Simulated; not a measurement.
Step 1 of the relaxation of Ag on the Sn site in beta tin, charge 0: positions (Å) and forces (eV/Å). Computed with PBE, PAW (plane waves to 420 eV). 5×5×3 Γ-centred k-points, no spin polarisation. The relaxation began from host sites. No random moves were made, so the site's symmetry is held.

```
32
Lattice="5.9351 5.9351 0.0000 -5.9351 5.9351 0.0000 0.0000 0.0000 12.9045" Properties=species:S:1:pos:R:3:forces:R:3 pbc="T T T"
Ag     0.0000     0.0000     0.0000    0.0000    0.0000    0.0000
Sn    -2.9676     2.9676     1.6131    0.0000    0.0000   -0.0055
Sn     0.0000     2.9676     0.8065    0.0000   -0.2074   -0.1538
Sn    -2.9676     5.9351     2.4196   -0.1002    0.0000   -0.0658
Sn     2.9676     2.9676     1.6131    0.0000    0.0000   -0.0055
Sn     0.0000     5.9351     0.0000    0.0000    0.0000    0.0000
Sn     2.9676     5.9351     2.4196    0.1002    0.0000   -0.0658
Sn     0.0000     8.9027     0.8065    0.0000    0.2074   -0.1538
Sn     0.0000     0.0000     3.2261    0.0000    0.0000   -0.2481
Sn    -2.9676     2.9676     4.8392    0.0000    0.0000    0.0027
Sn     0.0000     2.9676     4.0326    0.0000    0.0001    0.0041
Sn    -2.9676     5.9351     5.6457    0.0046    0.0000    0.0215
Sn     2.9676     2.9676     4.8392    0.0000    0.0000    0.0027
Sn     0.0000     5.9351     3.2261    0.0000    0.0000   -0.0243
Sn     2.9676     5.9351     5.6457   -0.0046    0.0000    0.0215
Sn     0.0000     8.9027     4.0326    0.0000   -0.0001    0.0041
Sn     0.0000     0.0000     6.4522    0.0000    0.0000    0.0000
Sn    -2.9676     2.9676     8.0653    0.0000    0.0000   -0.0027
Sn     0.0000     2.9676     7.2588    0.0000    0.0046   -0.0215
Sn    -2.9676     5.9351     8.8718    0.0001    0.0000   -0.0041
Sn     2.9676     2.9676     8.0653    0.0000    0.0000   -0.0027
Sn     0.0000     5.9351     6.4522    0.0000    0.0000    0.0000
Sn     2.9676     5.9351     8.8718   -0.0001    0.0000   -0.0041
Sn     0.0000     8.9027     7.2588    0.0000   -0.0046   -0.0215
Sn     0.0000     0.0000     9.6784    0.0000    0.0000    0.2481
Sn    -2.9676     2.9676    11.2914    0.0000    0.0000    0.0055
Sn     0.0000     2.9676    10.4849    0.0000   -0.1002    0.0658
Sn    -2.9676     5.9351    12.0979   -0.2074    0.0000    0.1538
Sn     2.9676     2.9676    11.2914    0.0000    0.0000    0.0055
Sn     0.0000     5.9351     9.6784    0.0000    0.0000    0.0243
Sn     2.9676     5.9351    12.0979    0.2074    0.0000    0.1538
Sn     0.0000     8.9027    10.4849    0.0000    0.1002    0.0658
```

The cell's energy here lies 0.10 eV above the relaxed end, reached after 4 steps.
